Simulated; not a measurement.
**Bare CoAl wire along [100], square section, 18 atoms a period**

The numbers are results of PBE (plane waves to 420 eV, PAW), not measurements. Mesh 1×1×22. No spin polarisation, so a magnetic state wasn't tested. It repeats along c; a and b span vacuum. An idealised model, cut from the bulk lattice. Only distortions within the start's symmetry and period were free. Buckling under compression is shut out by symmetry and the short period.

| Quantity | Value |
|---|---|
| period along the axis (18 atoms) | 2.670 Å |
| largest distance between nuclei across the axis | 10.05 Å |
| energy over the bulk AlCo | +900 meV/atom |
| PBE gap | none (under 0.01 eV) |
| work function (PBE) | 4.20 eV |
| axial stiffness dF/dε | 176 nN |

```xyz
18
Lattice="18.5000 0.0000 0.0000 0.0000 18.5000 0.0000 0.0000 0.0000 2.6699" Properties=species:S:1:pos:R:3 pbc="T T T"
Co     5.9550     5.9550     0.0000
Co     5.6998     8.4833     0.0000
Co     5.3716    10.8962     0.0000
Al     7.2926     7.2926     1.3349
Al     7.1323     9.9526     1.3349
Al     6.6491    12.4963     1.3349
Co     8.4833     5.6998     0.0000
Co     8.7405     8.7405     0.0000
Co     8.5184    11.5721     0.0000
Al     9.9526     7.1323     1.3349
Al    10.1392    10.1392     1.3349
Al     9.9982    12.8795     1.3349
Co    10.8962     5.3716     0.0000
Co    11.5721     8.5184     0.0000
Co    11.6588    11.6588     0.0000
Al    12.4963     6.6491     1.3349
Al    12.8795     9.9982     1.3349
Al    13.0644    13.0644     1.3349
```
